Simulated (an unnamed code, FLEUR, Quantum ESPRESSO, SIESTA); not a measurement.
# One structure in several programs: CaF₂ (P1, 3 atoms in the cell)

Self-consistent single point, at a second geometry (atoms moved at random). First geometry:

```
CaF2
1.0
    0.00000     2.76522     2.76522
    2.76522     0.00000     2.76522
    2.76522     2.76522     0.00000
Ca F
1 2
Direct
  0.00000   0.00000   0.00000
  0.25000   0.25000   0.25000
  0.75000   0.75000   0.75000
```

Second geometry:
```xyz
3
Lattice="0.0000 2.7652 2.7652 2.7652 0.0000 2.7652 2.7652 2.7652 0.0000" Properties=species:S:1:pos:R:3 pbc="T T T"
Ca     0.0033    -0.0731     0.0333
F      1.3829     1.3873     1.3608
F      4.1441     4.2162     4.1363
```

Shared settings, as the unnamed code writes them: kpoints.mp_grid.grid = 8 8 8; scf.occupations.method = fermi_dirac; scf.occupations.width = 0.01 eV. Potentials and cutoffs stand in the table.

```tsv
code	model	ΔF from the first geometry (meV/atom)	pressure (GPa)	largest force (eV/Å)	gap on the mesh (eV)	cutoff
unnamed code	PBE, default PAW files	10.9	-0.77	0.442	7.049	default
SIESTA	GGA PBE, numerical atomic orbitals DZP, PseudoDojo PBE standard norm-conserving potentials (rewritten from UPF to PSML)	19.6	0.50	0.844	6.509	grid 400 Ry
FLEUR	PBE, all-electron FLAPW (FLEUR), scalar-relativistic valence	13.4	–	–	7.181	Kmax 4 1/bohr
Quantum ESPRESSO	PBE, PSlibrary ultrasoft (PBE) pseudopotentials	11.0	-0.74	0.446	7.042	55 Ry
```

Size of the force on each atom (eV/Å): Sizes of forces hide their directions.

```
code                Ca1     F2     F3
----------------  -----  -----  -----
unnamed           0.442  0.127  0.415
SIESTA            0.844  0.258  0.658
Quantum ESPRESSO  0.446  0.128  0.417
```

A dash marks a value that a program does not give, or that is left out as unsure.

Gaps are read on the mesh.

The spread over the programs that give each value: ΔF from the first geometry within 8.7 meV/atom; pressure within 1.27 GPa; largest force within 0.402 eV/Å; gap on the mesh within 0.672 eV.

SIESTA uses small atom-centred bases, whose incompleteness enters pressures, forces and empty levels differently from a plane-wave cutoff. FLEUR treats all electrons, but the usual bases taken here (sphere radii, linearisation, local orbitals, empty states) were not tested for convergence, so the values are no reference for the others. The unnamed code's pressure is given at a fixed set of plane waves, as the other plane-wave codes print theirs; with its correction for the finite basis it is -0.22 GPa (the shift of 0.55 GPa shows how far the cutoff is from converged). In the pressure, SIESTA (by 1.26) lies more than 1 GPa from the median of the plane-wave programs. In the gap, SIESTA (by 0.536) and FLEUR (by 0.135) lie more than 0.12 eV from the median of the plane-wave programs. In the force vectors, SIESTA (by 0.400) lies more than 0.08 eV/Å from the median of the plane-wave programs.

The starting cell has typed, rounded lattice constants, without a prior relaxation at this level. Its lattice was rescaled by a random factor within 2.5 % of one. For this run, on top of that: atoms moved at random.

Left out of this page: CP2K (unsound by tests on forces, stress, charge or solver warnings).

Keys are those of the unnamed code.
